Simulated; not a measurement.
Functionals compared on the (11-21) surface of MoP in its 1x1 cell (cut with top plane Mo, bottom plane P), outermost plane spacing 0.72 Å in the ideal cut, in the program (plane waves, PAW). The structure was relaxed with PBE; the other rows are single points on it, each with its references at the same level. Cutoff 420 eV. The surface energy is the mean of two unlike faces.

Slab: 16 atoms, Mo8P8, 10.8 Å thick at the start; k 9x9x1, smearing 0.1 eV, dipole-corrected; all atoms relaxed; no symmetry held; no spin, no spin-orbit, no U. These notes are the PBE run's.

```json
[
 {"functional": "PBE", "surface energy (J/m²)": "2.35", "work function of the top face (eV)": "4.12", "rough cost of the single point": "–"},
 {"functional": "LDA", "surface energy (J/m²)": "2.81", "work function of the top face (eV)": "4.43", "rough cost of the single point": "about 4 core-minutes (a rough figure)"},
 {"functional": "PBEsol", "surface energy (J/m²)": "2.69", "work function of the top face (eV)": "4.21", "rough cost of the single point": "roughly 4 core-minutes"},
 {"functional": "RPBE", "surface energy (J/m²)": "2.14", "work function of the top face (eV)": "3.98", "rough cost of the single point": "around 4 core-minutes (rough)"}
]
```

The program is an electronic-structure code.
